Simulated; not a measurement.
Take BiP in the zinc blende structure (space group F-43m, No. 216; a = 6.4082 Å; a hypothetical phase, not in the database extracts checked; relaxed with 0.1 eV smearing) as the base. Axes: x, y, z lie along the cube axes.

Level of theory: Kohn–Sham DFT with the PBEsol functional, run with PAW and 420 eV plane waves, no SOC.

For the base:

| Quantity | Value |
|---|---|
| Volume per atom | 32.89 Å³ |

Perturbation: biaxial strain +3.69 %, plane normal [001], relaxed out of plane (Cartesian); in-plane vectors clamped, the third vector and the atoms free.

**Question.** Predict the new volume per atom.

**Answer.** The volume per atom drops by 0.97 Å³, from 32.89 Å³ to 31.92 Å³.

**Question.** Predict the new in-plane stress.

**Answer.** The mean in-plane stress (compression positive) comes out as +0.9 GPa.

**Question.** What happens to the energy relative to the base?

**Answer.** The energy decreases by 6.5 meV/atom.

Whether these cells are dynamically stable was not tested. The final runs are not spin-polarised. Under biaxial strain +3.69 %, plane normal [001], relaxed out of plane the cell ends below the base's energy, and its in-plane stress is compressive although it was stretched: a tetragonally distorted cell (I-4m2), flattened along z, lies lower than the cubic base at this level. Whether the base is still a local minimum can't be told from this one strain.
